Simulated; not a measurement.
Take HgSe in the zinc blende structure (space group F-43m, No. 216) as the base.

Space group F-43m (No. 216); a = 6.183 Å, b = 6.183 Å, c = 6.183 Å, α = 90.00°, β = 90.00°, γ = 90.00°

| atom | site | symmetry | x | y | z |
|---|---|---|---|---|---|
| Se | 4d | -43m | 0.7500 | 0.7500 | 0.7500 |
| Hg | 4a | -43m | 0.0000 | 0.0000 | 0.0000 |
(The calculation used a cell of 2 atoms; values per cell refer to that cell.)

All numbers come from r2SCAN/PAW, without spin-orbit coupling.

Before the change:

* **Lattice parameter a**: 618.3 pm
* **Band gap**: zero

Modification: S takes the place of Se on all its sites, then cell and atoms are relaxed.

Task: How does this affect the lattice parameter a?

Result: The lattice parameter a decreases by 25.5 pm to 592.8 pm.

Task: What happens to the band gap?

Result: The band gap is still zero.

Spin-orbit coupling, missing from the scalar runs, can matter with Hg. Whether these cells are dynamically stable was not tested. All final runs are without spin polarisation. The zero or small gap of HgS and HgSe can change with the level of theory.
